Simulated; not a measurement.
Start from GaN in the wurtzite structure (space group P6_3mc, No. 186; a = 3.183 Å, c = 5.184 Å).

Method: r2SCAN/PAW, spin-orbit coupling left out.

Base values:

| Property | Result |
|---|---|
| Lattice parameter a | 3.183 Å |
| c/a ratio | 1.628 |

Modification: In takes the place of Ga on all its sites; the structure is relaxed again.

Q: What happens to the lattice parameter a?

A: The lattice parameter a rises by 0.3644 Å (3.183 Å → 3.548 Å).

Q: What does the calculation give for the c/a ratio after the change?

A: The c/a ratio decreases by 0.015, from 1.628 to 1.613.

Whether these cells are dynamically stable was not tested.
